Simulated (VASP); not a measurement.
## HgS: energy against volume

HgS (zinc blende, F-43m, 26.994 Å³/atom and stress up to 0.10 GPa in the relaxed cell, cube axes along x, y and z) under an equal strain ε along all three axes. PBE in VASP (plane waves, PAW), 480 eV, 10×10×10 Γ-centred mesh, Methfessel-Paxton smearing 0.10 eV; ions are relaxed, or left where forces stay under 0.02 eV/Å, within the symmetry of each cell. Against the start cell, which lies near the measured one, the relaxed cell differs by 7.9 % in volume; the values below rest on it.

Here V stands for volume and E for E less E0.

| volume (Å³/atom) | E less E0 (meV/atom) | pressure (GPa) |
|---|---|---|
| 24.6367 | ? | ? |
| 25.4065 | 17.45 | 3.59 |
| 25.7974 | 9.78 | 2.60 |
| 26.1922 | 4.41 | 1.68 |
| 26.5911 | 1.17 | 0.83 |
| 26.9940 | 0.00 | 0.10 |
| 27.4009 | 0.72 | -0.69 |
| 27.8119 | 3.25 | -1.38 |
| 28.2270 | 7.48 | -1.99 |
| 28.6462 | 13.30 | -2.56 |

The 9 complete rows are fitted with the third-order Birch-Murnaghan form, a cubic in V^(-2/3), E against V. With u = V^(-2/3) - 0.1112, the rows have u = 0.0045098, 0.0033379, 0.0021841, 0.0010473, -0.0000724, -0.0011753, -0.0022620, -0.0033326, -0.0043875. Least squares gives E = 0.011 + 301.9·u + 774621·u² + 3524166·u³. Residuals (row less fit): 0.000, 0.000, 0.008, -0.011, 0.007, 0.000, -0.001, 0.002, 0.000; standard error 0.007 (degrees of freedom: 5). Its minimum lies at u = -0.0001951, so V0 = (0.1110049)^(-3/2) = 27.04. There d²E/du² = 1545000 and d³E/du³ = 2.114e7, so B0 = (4/9) × 27.04^(-7/3) × 1545000 × 0.160218 = 50.1 GPa (the last factor turns the table's units into GPa), and B0' = 4 + (2/3) × 0.1110049 × (2.114e7)/1545000 = 5.0. B0' rests on the cubic coefficient alone and has a standard error under 0.1 from these residuals.

Question: Predict the withheld E at V = 24.6367 from the fit, and compare with the calculation.

Answer: u = 0.0069077, so E = 0.011 + 301.9 × 0.0069077 + 774621 × 0.0069077² + 3524166 × 0.0069077³ = 40.220 meV/atom. The calculation gives 40.19 meV/atom, 0.030 meV/atom below the prediction (0.1 % of the range of E in the table, this row included). The row lies outside the fitted rows, so this is an extrapolation. From the scatter of the fitted rows alone, a prediction at this place has a standard error of 0.033 meV/atom, so the miss is 0.9 times that.

This level leaves no gap over 0.05 eV at strain -3.00, -2.00, -1.50, -1.00, -0.50, 0.00, 0.50, 1.00, 1.50, 2.00 %. Spin-orbit coupling is left out, which can shift these values for the heavy elements here. Other structures, which can take over under pressure, weren't tried. The same form fitted to the pressure column gives B0' = 4.6; series where the two differ by over 0.4 aren't shown. HgS is here metacinnabar; cinnabar is the stable form. Rows are the converged runs of the series near zero and its far end, less any whose ions stayed unrelaxed beside relaxed ones; series whose fitted rows scatter by over a few per cent of the range, as at a crossing or softening among them, aren't shown in this form.
